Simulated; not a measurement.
## Unnamed-code run on BaLaMnInO6 (F-43m, 10 atoms in the cell): self-consistent single point

Level of theory: PBEsol+U, default PAW files made with PBE (plane waves; the unnamed code).

The input file:

Unnamed-code input:
```yaml
crystal:
  lattice:
    - [0.000000, 4.055740, 4.055740]
    - [4.055740, 0.000000, 4.055740]
    - [4.055740, 4.055740, 0.000000]
  atoms:
    - { symbol: Ba, position: [0.000000, 0.000000, 0.000000] }
    - { symbol: La, position: [0.500000, 0.500000, 0.500000] }
    - { symbol: Mn, position: [0.750000, 0.750000, 0.750000], spin: 4.0 }
    - { symbol: In, position: [0.250000, 0.250000, 0.250000] }
    - { symbol: O, position: [0.512650, 0.987350, 0.512650] }
    - { symbol: O, position: [0.987350, 0.512650, 0.512650] }
    - { symbol: O, position: [0.987350, 0.512650, 0.987350] }
    - { symbol: O, position: [0.512650, 0.987350, 0.987350] }
    - { symbol: O, position: [0.512650, 0.512650, 0.987350] }
    - { symbol: O, position: [0.987350, 0.987350, 0.512650] }
basis:
  ecutwfc: 420.0
kpoints:
  mp_grid: { grid: [4, 4, 4] }
hamiltonian:
  xc: pbesol
  pseudopotentials: { kind: paw }
  hubbard: { sites: [{ species: Mn, l: d, u_eff: 3.9 }] }
magnetization:
  spin_polarized: true
scf:
  occupations: { method: gaussian, width: 0.01 }
output:
  forces: true
  eigenvalues: true
  stress: true
```

The program printed (abridged):

```
WARN dft: RAYON_NUM_THREADS=1 ignored (pool sized by the plan → 1); use --threads N
Ba: projections on atomic orbitals take those of the free atom [Kr 4d10] 5s2 5p6 6s2, of charge +0.00 (hamiltonian.pseudopotentials.projection_atoms) …
La: projections on atomic orbitals take those of the free atom [Kr 4d10] 4f0 5s2 5p6 5d1 6s2, of charge +0.00 (hamiltonian.pseudopotentials.projection_atoms) …
Mn: projections on atomic orbitals take those of the free atom [Ne] 3s2 3p6 3d5 4s2, of charge +0.00 (hamiltonian.pseudopotentials.projection_atoms) …
In: projections on atomic orbitals take those of the free atom [Kr] 4d10 5s2 5p1, of charge +0.00 (hamiltonian.pseudopotentials.projection_atoms) …
O: projections on atomic orbitals take those of the free atom [He] 2s2 2p4, of charge +0.00 (hamiltonian.pseudopotentials.projection_atoms) …
Pseudopotentials: kind: paw
Pseudopotential: Ba, paw, valence charge 10
Pseudopotential: La, paw, valence charge 11
Pseudopotential: Mn, paw, valence charge 15
Pseudopotential: In, paw, valence charge 13
Pseudopotential: O, paw, valence charge 6
Crystal: 10 atoms, lattice volume = 133.426 Å³
Basis set: ecut = 420 eV, 2637 PW (Γ), exchange–correlation on 80×80×80 points (8 copies of the dense FFT grid, shifted against one another)
Bands: 55, of which v1, the nominal top of the filled ones, is band 43 counted from 1 (42 counted from 0)
Symmetry: 24 space group operations
   [... lines left out ...]
PAW frozen core: La, regenerated for the run's functional, and the local potential with it
PAW frozen core: Mn, regenerated for the run's functional, and the local potential with it
PAW frozen core: In, regenerated for the run's functional, and the local potential with it
PAW frozen core: O, regenerated for the run's functional, and the local potential with it
Initial density: superposition of atomic densities (chi_scale 0.1, normalization cell, long waves kept (reshape's long-wave potential 0.00 eV rms))
Starting moments: Σ|m| = 4 μB on 1 of 10 sites
Initial wavefunctions: pseudopotential atomic-orbital guess
Eigensolver: davidson
Functional: x = pbesol(κ = 0.804, μ = 0.12345679012345678), c = pbesol(β = 0.046)
SCF iter   1: F=—  HF=-24789.748268 eV  |F-HF|=—  |Δ(HF+E_count)|=         —  Δρ=5.29e-2 (↑5.29e-2 ↓3.74e-2)  dr2=9.05e0  dr2_m=2.88e-1  M=3.089 μB ∫|m|=4.342 μB  β_m=1.00  ethr=3.10e-3  ⟨swp⟩=6.5  Hψ=3232  notcnv=0
all-band conjugate gradients solve this SCF's bands
preconditioner: auto → Resta (q_TF=auto, 2.531 Å⁻¹)
spin=Collinear: Resta preconditioning applied to the charge; magnetization (m = ρ↑ − ρ↓) channel mixes plain (no charge-response kernel on spin).
SCF iter   2: F=—  HF=-24788.767498 eV  |F-HF|=—  |Δ(HF+E_count)|=   9.81e-1  Δρ=2.20e-2 (↑2.20e-2 ↓1.71e-2)  dr2=1.84e0  dr2_m=3.66e-2  M=3.000 μB ∫|m|=4.193 μB  β_m=0.30  ethr=3.10e-3  ⟨swp⟩=2.9  Hψ=1696  notcnv=0  defer=59
SCF iter   3: F=—  HF=-24788.806937 eV  |F-HF|=—  |Δ(HF+E_count)|=   3.94e-2  Δρ=1.53e-2 (↑1.53e-2 ↓1.26e-2)  dr2=1.05e0  dr2_m=2.15e-2  M=3.000 μB ∫|m|=4.139 μB  β_m=0.30  ethr=2.17e-3  ⟨swp⟩=2.4  Hψ=1093  notcnv=0  defer=59
   [... lines left out ...]
SCF iter  18: F=—  HF=-24788.812475 eV  |F-HF|=—  |Δ(HF+E_count)|=   2.74e-5  Δρ=6.90e-5 (↑6.90e-5 ↓5.64e-5)  dr2=1.58e-5  dr2_m=2.16e-6  M=3.000 μB ∫|m|=3.643 μB  β_m=0.87  ethr=3.73e-8  ⟨swp⟩=2.1  Hψ=1073  notcnv=0  defer=45
SCF iter  19: F=—  HF=-24788.812478 eV  |F-HF|=—  |Δ(HF+E_count)|=   3.01e-6  Δρ=1.03e-5 (↑1.03e-5 ↓7.41e-6)  dr2=1.01e-7  dr2_m=8.56e-8  M=3.000 μB ∫|m|=3.645 μB  β_m=0.94  ethr=1.86e-8  ⟨swp⟩=2.1  Hψ=1314  notcnv=0  defer=45
SCF iter  20: F=—  HF=-24788.812478 eV  |F-HF|=—  |Δ(HF+E_count)|=   8.71e-8  Δρ=8.44e-6 (↑8.44e-6 ↓5.36e-6)  dr2=1.94e-7  dr2_m=1.17e-8  M=3.000 μB ∫|m|=3.644 μB  β_m=0.94  ethr=1.19e-10  ⟨swp⟩=2.5  Hψ=1602  notcnv=0  defer=45
SCF iter  21: F=-24788.812478 eV  HF=-24788.812478 eV  |F-HF|=2.63e-8  |Δ(HF+E_count)|=   2.37e-8  Δρ=3.04e-6 (↑3.04e-6 ↓1.90e-6)  dr2=2.88e-8  dr2_m=4.38e-10  M=3.000 μB ∫|m|=3.644 μB  ethr=1.18e-10  ⟨swp⟩=10.4  Hψ=4027  notcnv=0
SCF 1 converged in 21 iterations: F = -24788.812478 eV  dr2 = 2.88e-8
SCF converged after 21 iterations
Magnetization: 3.0000 μB (44.0000 up, 41.0000 down)
Absolute magnetization: 3.6639 μB (∫|ρ↑−ρ↓|, with the PAW one-centre terms)
Spin contamination: 0.1261 ħ² per cell (⟨S²⟩ above its minimum at these occupations)
Per-site moments (μB) at R_I (Å): [(0.007571039412978516, 1.183741492772937), (0.015895693885566078, 1.183741492772937), (2.7109035578713008, 0.7941696584249996), (-0.012073743569208055, 0.878823091575), (-0.028968427140452942, 0.7941696584250001), [...]
Free energy (F): -24788.812478 eV
Harris-Foulkes:  -24788.812478 eV  (|F-HF|=2.63e-8)
Internal energy: -24788.812478 eV  (E = F + TS)
E sigma→0 (E₀):  -24788.812478 eV
Fermi energy:    10.549394 eV
--- Per-component energies (eV) ---
  E_band       = -246.631071
  E_kinetic    = 1946.726257
  E_local      = -6002.863058  (includes V_loc(G=0)·N_el)
  E_nonlocal   = 1056.980646
  E_hartree    = 2380.104625
  E_xc         = -1067.536133
  E_vxc        = -1087.817220  (∫ρ·V_xc dr)
  E_hubbard    = 2.464179  (on-site DFT+U / exact-exchange correction)
  E_vhub       = -4.860710  (the Hubbard potential's part of the band-sum identity)
  E_paw        = -16737.836587  (= ΣΔE_a)
  E_vpaw       = -915.018156  (= ΣTr[D̂ρ^β])
  E_aug_tail   = 0.014520  (compensation charges beyond the density's cutoff)
  E_ewald      = -6367.805149
  E_core_change = 0.938223  (= ΣΔE_core)
  E_smearing   = -0.000000  (= −TS)
  E_closure    = 0.000000  (closes the sum)
  Σ components = -24788.812478   (vs F -24788.812478, Δ=0.00e0)
--- Forces (eV/Å), atoms counted from 1 ---
  atom   1  Ba    -0.00000000     0.00000000     0.00000000
  atom   2  La     0.00000000    -0.00000000     0.00000000
  atom   3  Mn     0.00000000    -0.00000000     0.00000000
  atom   4  In     0.00000000     0.00000000    -0.00000000
  atom   5  O     -0.00000000     0.13406582     0.00000000
  atom   6  O      0.13406582     0.00000000     0.00000000
  atom   7  O      0.00000000    -0.13406582    -0.00000000
  atom   8  O     -0.13406582     0.00000000    -0.00000000
   [... lines left out ...]
        0.000000      -7.502632       0.000000
       -0.000000       0.000000      -7.502632
  P = ⅓ Tr σ = -7.5026 GPa (-75.026 kbar)
  The stress holds the Pulay correction. Without it, at fixed plane waves, as pw.x and ABINIT print it: P = -8.1092 GPa
--- Band table (eV; the first three rows and the last of 16) ---
  k-point 0 ↑: bands = ["-70.8599", "-39.6545", "-39.6545", "-39.6545", "-21.1116", "-14.1767", "-6.9808", "-6.1560", "-6.1560", "-5.9321", "-5.9321", "-5.9321", "-4.8167", "-4.8167", "-4.8167", "-2.2169", "-2.2169", "-2.2169", "-1.8037", "-1.8037", [...]
  k-point 1 ↑: bands = ["-70.8599", "-39.6545", "-39.6545", "-39.6545", "-21.1105", "-14.1694", "-6.9960", "-6.3013", "-6.2307", "-6.2307", "-5.9575", "-5.9575", "-4.6891", "-4.6891", "-4.4449", "-2.2178", "-2.2178", "-2.2148", "-1.7970", "-1.7970", [...]
  k-point 2 ↑: bands = ["-70.8599", "-39.6545", "-39.6545", "-39.6545", "-21.1093", "-14.1619", "-6.9483", "-6.6421", "-6.2993", "-6.2993", "-5.9764", "-5.9764", "-4.5738", "-4.5738", "-4.1515", "-2.2173", "-2.2173", "-2.2158", "-1.7904", "-1.7904", [...]
  k-point 7 ↓: bands = ["-67.4110", "-36.2874", "-36.2874", "-36.2874", "-21.0960", "-14.1470", "-7.1173", "-6.8321", "-6.2489", "-6.1829", "-6.0365", "-6.0142", "-4.3289", "-4.3057", "-4.2766", "-2.2345", "-2.2190", "-2.2065", "-1.9697", "-1.8051", [...]
Occupation matrices written to occupation_matrices
```

The run converged in 21 iterations.

The starting cell comes from a database of computed structures (which also holds hypothetical and non-ambient phases and stackings), without a prior relaxation at this level. With one magnetic atom in the cell only a parallel order is possible. With U or open f shells several self-consistent states can exist. With a pressure of about -8 GPa the cell is away from its equilibrium volume at this level. The unnamed code's pressure includes its estimate of the finite-basis (Pulay) stress. Without the estimate this run gives -8.11 GPa.

These are the values that this program gave, and no reference: magnets with a U can end in a higher state.
